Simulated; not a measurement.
Consider this model of liquid or glassy (it is in mid-quench) IGZO (In9Ga9Zn9O35). The frame is taken from the quench, at a set temperature of 1667 K (mean kinetic temperature of the ramp that ends there 1870 K), run with the CHGNet potential and a short-range wall. O atoms were pushed apart under 1.9 Å during the dynamics, to hinder bonds among them. The volume is set by the preparation, not predicted. It is a model cell: composition and starting density were chosen by hand, and all elements were melted together. Formal charges leave 2 electrons over. The stretch lasted under a few ps.

```xyz
62
Lattice="9.2127 0.0000 0.0000 0.0000 9.2127 0.0000 0.0000 0.0000 9.2127" Properties=species:S:1:pos:R:3 pbc="T T T"
In     0.0350     0.2431     5.1704
In     6.2448     0.5328     3.6806
In     8.7146     5.9385     0.6638
In     1.5375     2.9347     5.4775
In     0.1864     6.2856     4.3032
In     3.2216     0.5984     6.7413
In     9.0387     2.3882     8.8195
In     5.5744     3.7115     1.3062
In     5.4069     6.5532     8.7184
Ga     2.5950     4.5102     8.8083
Ga     2.1106     4.9036     2.5147
Ga     4.5706     6.2236     4.9561
Ga     0.4043     8.6123     8.1131
Ga     5.9522     6.6965     2.6919
Ga     6.4453     7.5467     6.2583
Ga     2.7645     8.2306     3.4435
Ga     2.5274     7.9124     0.8006
Ga     6.5040     1.1906     8.0940
Zn     5.1794     0.4961     1.0523
Zn     4.3696     2.9316     4.5128
Zn     8.2921     4.9354     6.9702
Zn     8.4237     3.1162     2.4949
Zn     4.6632     3.3377     7.3157
Zn     7.1906     3.1892     4.8692
Zn     2.6327     6.6513     6.8180
Zn     2.2779     1.8527     2.1261
Zn     8.4719     9.0770     1.7979
O      2.7193     4.2536     6.8343
O      0.6327     1.2691     6.9613
O      6.7918     8.5584     2.1600
O      0.3383     1.5848     1.4918
O      8.9572     4.3400     5.3283
O      0.3278     7.2573     6.5133
O      4.7074     8.2228     3.8838
O      5.1774     2.0951     8.8219
O      5.0945     5.1998     2.8180
O      3.2392     0.0746     1.8127
O      5.1140     2.1146     2.8720
O      0.1452     5.0810     2.7665
O      2.1322     0.9730     4.8787
O      0.3945     7.7842     0.4666
O      2.6832     6.6220     2.1892
O      7.1540     7.0497     4.3005
O      8.1182     0.6177     8.8444
O      4.6977     1.8364     6.0223
O      6.8750     0.0868     5.8471
O      4.5242     7.2995     6.6135
O      5.3016     4.5239     5.8415
O      7.1417     6.7004     7.6200
O      4.6656     4.6957     8.7288
O      0.6296     8.2640     3.5250
O      5.5518     8.8955     8.6627
O      2.7781     6.4644     8.8696
O      8.6060     1.9501     3.9766
O      7.3447     2.6626     7.1476
O      7.5801     3.3956     0.9426
O      2.5805     3.5201     3.7257
O      2.7230     3.6449     1.1031
O      2.6973     6.8386     4.7309
O      0.5214     4.7988     8.2696
O      2.1686     9.0109     8.3060
O      6.7875     5.9820     1.0970
```

All values below come from PBE, scalar-relativistic without spin-orbit coupling (plane waves to 420 eV, PAW). Sampling: the zone centre alone; Fermi-Dirac width 0.1 eV; no spin polarisation.

What static pressure (without the ions' kinetic part) does the frame have on this sampling and cutoff?

2.41 GPa

Give the forces on the atoms.


| atom | Fx | Fy | Fz |
|---|---|---|---|
| In1 | -0.73 | -0.59 | 0.74 |
| In2 | -0.34 | -0.18 | 3.51 |
| In3 | 1.11 | -1.40 | -0.71 |
| In4 | -1.40 | 1.37 | 1.05 |
| In5 | -1.14 | 2.35 | 3.48 |
| In6 | 0.26 | -0.48 | -0.14 |
| In7 | 0.15 | 2.07 | -1.75 |
| In8 | -0.97 | 0.01 | -0.86 |
| In9 | -0.60 | 1.83 | -0.14 |
| Ga10 | -0.07 | 2.22 | -3.57 |
| Ga11 | 0.91 | -0.78 | 0.04 |
| Ga12 | -0.63 | -1.22 | -0.15 |
| Ga13 | -2.04 | 0.89 | -3.43 |
| Ga14 | 2.93 | 3.10 | 0.67 |
| Ga15 | 0.87 | 1.82 | -2.72 |
| Ga16 | 0.03 | -0.09 | 1.18 |
| Ga17 | -1.61 | -0.90 | -2.41 |
| Ga18 | 2.03 | -0.48 | -3.18 |
| Zn19 | -1.04 | 0.45 | 0.81 |
| Zn20 | -0.04 | 1.22 | -0.46 |
| Zn21 | -0.79 | 0.55 | 0.66 |
| Zn22 | 1.54 | -0.66 | 1.00 |
| Zn23 | 0.66 | 0.62 | -0.37 |
| Zn24 | 0.64 | 0.21 | 2.50 |
| Zn25 | -1.72 | -0.34 | 0.26 |
| Zn26 | -0.59 | 0.31 | -0.15 |
| Zn27 | 2.86 | 0.80 | -1.16 |
| O28 | -0.31 | -0.53 | 0.71 |
| O29 | 0.53 | 0.93 | -0.01 |
| O30 | -1.76 | -0.52 | -0.98 |
| O31 | 1.94 | 0.30 | 0.93 |
| O32 | 0.23 | 0.01 | -0.78 |
| O33 | 0.93 | 1.42 | 0.07 |
| O34 | -0.28 | -1.22 | -0.42 |
| O35 | -1.86 | 1.51 | 2.73 |
| O36 | -1.84 | -1.72 | 1.39 |
| O37 | -0.22 | 0.61 | 0.44 |
| O38 | 0.54 | 0.18 | -0.87 |
| O39 | 1.01 | -1.50 | -3.60 |
| O40 | 0.82 | -1.01 | -0.61 |
| O41 | 0.42 | -0.78 | 2.85 |
| O42 | -0.21 | 0.80 | 0.36 |
| O43 | -0.42 | -1.28 | 0.65 |
| O44 | -0.32 | -2.61 | 0.04 |
| O45 | -0.65 | -0.87 | 0.39 |
| O46 | 0.80 | 0.37 | -0.61 |
| O47 | 0.85 | 0.04 | -0.05 |
| O48 | 0.45 | 0.82 | -2.84 |
| O49 | 1.59 | -2.15 | 0.70 |
| O50 | -0.18 | -0.89 | 1.14 |
| O51 | 0.38 | -0.05 | -0.63 |
| O52 | -0.92 | -3.10 | -0.82 |
| O53 | 0.58 | -0.38 | -1.51 |
| O54 | -1.67 | 0.08 | 0.86 |
| O55 | 0.30 | 1.04 | -0.28 |
| O56 | -0.19 | 0.56 | -0.99 |
| O57 | -0.10 | -0.01 | -0.32 |
| O58 | -0.78 | -0.74 | 2.31 |
| O59 | -0.35 | -1.72 | 1.37 |
| O60 | -0.23 | -0.84 | 2.50 |
| O61 | 2.11 | -0.13 | 0.85 |
| O62 | -1.43 | 0.63 | 0.34 |
(forces in eV/Å)
